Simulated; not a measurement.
**A computed series for ZrN: pressure series**

Take ZrN in the rock salt structure (space group Fm-3m, No. 225; a = 4.586 Å) as the base.

Cell and atoms are relaxed at each pressure.

Calculations: r2SCAN/PAW, without spin-orbit coupling.

Notes on the quantities. enthalpy: H = E + PV relative to the base's energy.

```
variant                enthalpy     density  shortest interatomic distance
----------------  -------------  ----------  -----------------------------
base                          –  7.25 g/cm³                     4.333 bohr
pressure −2 GPa   -0.15 eV/atom  7.19 g/cm³                     4.345 bohr
pressure −1 GPa   -0.08 eV/atom  7.22 g/cm³                     4.339 bohr
pressure 3 GPa    +0.22 eV/atom  7.33 g/cm³                     4.317 bohr
pressure 7 GPa    +0.52 eV/atom  7.43 g/cm³                     4.297 bohr
pressure 15 GPa   +1.10 eV/atom  7.63 g/cm³                     4.260 bohr
pressure 30 GPa   +2.15 eV/atom  7.96 g/cm³                     4.200 bohr
pressure 50 GPa   +3.49 eV/atom  8.35 g/cm³                     4.134 bohr
pressure 75 GPa   +5.08 eV/atom  8.77 g/cm³                     4.066 bohr
pressure 100 GPa  +6.60 eV/atom           ?                              ?
```

Question: Complete the table.

Answer: 
- pressure 100 GPa, density: 9.15 g/cm³
- pressure 100 GPa, shortest interatomic distance: 4.009 bohr

Load acts through the strain it causes; cell and atoms are relaxed under it. Whether these cells are dynamically stable was not tested. Competing high-pressure phases were not computed. The final runs are not spin-polarised. An odd electron count without spin: ZrN.
